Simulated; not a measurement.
What biaxial strain +1.64 %, plane normal [001], relaxed out of plane does to Te

The reference is Te (space group P3_121, No. 152; a = 4.5211 Å, c = 5.9549 Å; made of chains). Axes: x lies along a and z along c of the hexagonal cell.

Modification: tensile biaxial strain of 1.64 % in the plane normal to [001], as in epitaxy on a mismatched substrate; the out-of-plane cell vector and the atoms relax.

Calculations: PBE, PAW, 420 eV (no spin-orbit coupling), earlier PAW set. k-mesh 9×9×6 (Γ-centred); smearing 0.05 eV (Fermi–Dirac).

The volume per atom goes up by 0.806 Å³ (35.14 Å³ → 35.94 Å³) and the shortest interatomic distance falls by 0.0116 Å to 2.878 Å. The pressure (mean of the normal stresses, compression positive) goes from zero to -0.22 GPa and the band gap grows by 0.11 eV (0.23 eV → 0.34 eV). The gap character stays indirect, L–H (80 % along) → H and the smallest direct gap rises by 0.13 eV to 0.37 eV. The electron mass (principal values) becomes 0.070, 0.071, 0.074 mₑ (at H) (base: 0.046, 0.046, 0.065 mₑ (at H)) and the out-of-plane strain amounts to -0.98 %. The ratio −ε⊥/ε∥ comes out as 0.60 and the mean in-plane stress (compression positive) comes out as -0.3 GPa.

Final structure (turned so that z lies along the plane normal):

```
CELL_PARAMETERS angstrom
      4.59526     0.00000     0.00000
      2.29763     3.97961     0.00000
      0.00000     0.00000     5.89651
ATOMIC_POSITIONS crystal
  Te 0.26409 0.73591 0.33333
  Te 0.00000 0.26409 0.66667
  Te 0.73591 0.00000 0.00000
```

Spin-orbit coupling, missing from the scalar runs, can matter with Te. Effective masses come from finite differences of ±0.01 Å⁻¹. Whether these cells are dynamically stable was not tested. No dispersion term is included, though the crystal is made of layers, chains or molecules, so its spacings can come out too wide. The zero or small gap of Te can change with the level of theory.
